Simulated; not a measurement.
# Response to strain in Bi

Take Bi (space group R-3m, No. 166; a = 4.5331 Å, c = 11.6532 Å (hexagonal axes); relaxed with 0.1 eV smearing) as the base. Axes: x lies along a and z along c of the hexagonal cell.

Strains are applied to the cell and any free atomic positions relax; under biaxial strain the out-of-plane vector relaxes too.

Method: PBE-D3(BJ), PAW, cutoff 420 eV, no spin-orbit coupling, earlier PAW set.

Notes on the quantities. pressure: mean of the normal stresses, compression positive; energy relative to the base: free energy F.

```tsv
variant	pressure	space group	volume per atom	energy relative to the base
base	0.0 GPa	R-3m (No. 166)	34.56 Å³	0 meV/atom
biaxial strain +0.33 %, plane normal [001], relaxed out of plane	-0.1 GPa	R-3m (No. 166)	34.63 Å³	+0.1 meV/atom
isotropic strain +5.10 %	-4.1 GPa	R-3m (No. 166)	40.13 Å³	+83 meV/atom
uniaxial strain ε_xx = −3.93 %	1.8 GPa	C2/m (No. 12)	33.21 Å³	+12 meV/atom
uniaxial strain ε_yy = −1.05 %	0.5 GPa	C2/m (No. 12)	34.20 Å³	+0.9 meV/atom
uniaxial strain ε_yy = +0.83 %	-0.3 GPa	C2/m (No. 12)	34.85 Å³	+0.5 meV/atom
```

Whether these cells are dynamically stable was not tested.
